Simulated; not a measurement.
# SiC under a change: biaxial strain +2.00 %, plane normal [001], relaxed out of plane

Base system: SiC in the zinc blende structure (space group F-43m, No. 216; a = 4.380 Å). Axes: x, y, z lie along the cube axes.

It is then changed as follows: tensile biaxial strain of 2.00 % in the plane normal to [001], as in epitaxy on a mismatched substrate; the out-of-plane cell vector and the atoms relax.

All numbers come from PBE, PAW, 420 eV (scalar-relativistic without spin-orbit coupling). k-mesh 13×13×13 (Γ-centred); smearing 0.05 eV (Fermi–Dirac).

```csv
quantity,base,changed,shift
volume per atom,10.50 Å³,10.78 Å³,+0.28 Å³
shortest interatomic distance,1.896 Å,1.913 Å,+0.017 Å
energy relative to the base (free energy F),0 meV/atom,+11 meV/atom,+11 meV/atom
"pressure (mean of the normal stresses, compression positive)",0.0 kbar,-53.1 kbar,-53.1 kbar
band gap,1.37 eV,1.06 eV,-0.31 eV
gap character,–,"indirect, Γ → M",–
electron mass,"0.68 mₑ along k, 0.23 mₑ across (at X)","0.65 mₑ along k, 0.24 mₑ across (at X)",–
hole mass,–,"0.35 mₑ out of plane, 0.58 mₑ in plane (at Γ)",–
"valence-band top at Γ (three highest levels, from the VBM)","0.00, 0.00, 0.00 eV","0.00, -0.21, -0.21 eV",–
out-of-plane strain,–,-1.36 %,–
ratio −ε⊥/ε∥,–,0.68,–
```

Final structure (turned so that z lies along the plane normal):

```
CELL_PARAMETERS angstrom
      3.15889     0.00000     0.00000
      0.00000     3.15889     0.00000
      1.57945    -1.57945     2.16011
ATOMIC_POSITIONS crystal
  Si 0.00000 0.00000 0.00000
  C  0.75000 0.75000 0.50000
```

Effective masses come from finite differences of ±0.01 Å⁻¹. Along k means along the line from Γ to the band edge. Stability against distortions was not tested. Labels are those of the standard path for the cell's own space group.
